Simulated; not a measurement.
Consider C (space group Ia-3, No. 206; a = 4.449 Å; a hypothetical phase, not in the database extracts checked). Axes: x, y, z lie along the cube axes.

Now apply this change: uniaxial strain ε_yy = −2.89 %, all other strain components held at zero; the atoms relax in the strained cell.

Levels (PAW): PBEsol (420 eV, without spin-orbit coupling); r2SCAN (500 eV, spin-orbit coupling left out).

The geometry is relaxed with PBEsol.

| Property | Value |
|---|---|
| PBEsol lowest conduction level above the VBM at special points | G₀ 2.08 eV; Λ₀ 2.08 eV; X 2.08 eV; F₀ 2.09 eV |
| PBEsol pressure | 13.12 GPa |
| PBEsol gap character | direct at X |

With r2SCAN at the same geometry, the lowest conduction level above the VBM at special points becomes G₀ 2.34 eV; Λ₀ 2.34 eV; X 2.34 eV; F₀ 2.36 eV (PBEsol: G₀ 2.08 eV; Λ₀ 2.08 eV; X 2.08 eV; F₀ 2.09 eV); the pressure rises by 4.786 GPa (13.12 GPa → 17.90 GPa); the gap stays direct at X (G₀ and Λ₀ are other labels of this same k-point).

Single points use the geometry relaxed with PBEsol. Their cutoffs differ, which shifts pressures a little. Whether these cells are dynamically stable was not tested. k-point labels follow each cell's own Brillouin zone.
